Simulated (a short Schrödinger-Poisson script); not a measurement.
## Symmetric double-gate stack, SiO2 on p-type GaN

Structure: symmetric double-gate stack, SiO2 on p-type GaN, at 400 K.

| layer | material | thickness (nm) | Na (cm⁻³) |
|---|---|---|---|
| 1 | SiO2 | 1.5 | - |
| 2 | GaN | 2 | 6e17 |
| 3 | SiO2 | 1.5 | - |

Constants are typed, rounded textbook-type inputs, not results; the design itself was drawn at random and stands for no fabricated device. SiO2: permittivity 3.9, conduction-band edge (eV) 3.2, gap (eV) 9, electron mass (mₑ) 0.5. GaN: permittivity 9.5, conduction-band edge (eV) 0, gap (eV) 3.43, Nv at 300 K (cm⁻³) 4.6e19.

Channel valleys (confinement mass, in-plane density-of-states mass, number): Γ 0.2, 0.2, 1. At the gates, both at one voltage, the conduction-band edge of layer 1 lies 3.73 eV − eVg above the Fermi level of the channel. Gaps are held at their typed values at every temperature. Mesh 0.03 nm at interfaces.

Solved with a short Schrödinger-Poisson script written for these runs: 1D Poisson equation in equilibrium, electrons quantum, Hartree (BenDaniel-Duke, 12 states a valley, the channel's in-plane mass for all, wave functions free to enter the dielectric), parabolic valleys, classical holes, full ionisation, no traps, pinning or gate leakage.

```
Vg (V)  electrons (cm⁻²)  C (μF/cm²)  Γ E0 (meV)  Γ E1 (meV)
------  ----------------  ----------  ----------  ----------
0.3               2.35e6     < 0.003       483.2      1257.4
0.35              1.00e7     < 0.003       433.2      1207.4
0.4               4.28e7     < 0.003       383.2      1157.4
0.45              1.83e8     < 0.003       333.2      1107.4
0.5               7.78e8     0.00367       283.2      1057.4
0.55              3.31e9      0.0155       233.3      1007.5
0.6              1.39e10      0.0645       183.7       957.9
0.65             5.62e10       0.246       135.4       909.5
0.7              1.99e11       0.741        90.9       864.8
0.75             5.42e11        1.48        54.3       827.6
0.8              1.10e12        2.10        26.2       798.7
0.85             1.82e12        2.49         4.3       775.5
0.9              2.64e12        2.72       -14.0       756.0
0.95             3.51e12        2.86       -30.0       738.6
1                4.42e12        2.96       -44.5       722.5
1.05             5.35e12        3.02       -58.2       707.3
1.1              6.30e12        3.06       -71.3       692.7
1.15             7.26e12        3.08       -84.0       678.4
1.2              8.22e12        3.10       -96.4       664.5
1.25             9.20e12        3.12      -108.6       650.7
```

Gate voltages with under 1e6 electrons/cm² are left out.

Subbands count from the Fermi level. The capacitance is that of both gates.

In real p-type GaN the Mg acceptor is only partly ionised, and so wide a gap doesn't supply an inversion layer without source and drain.
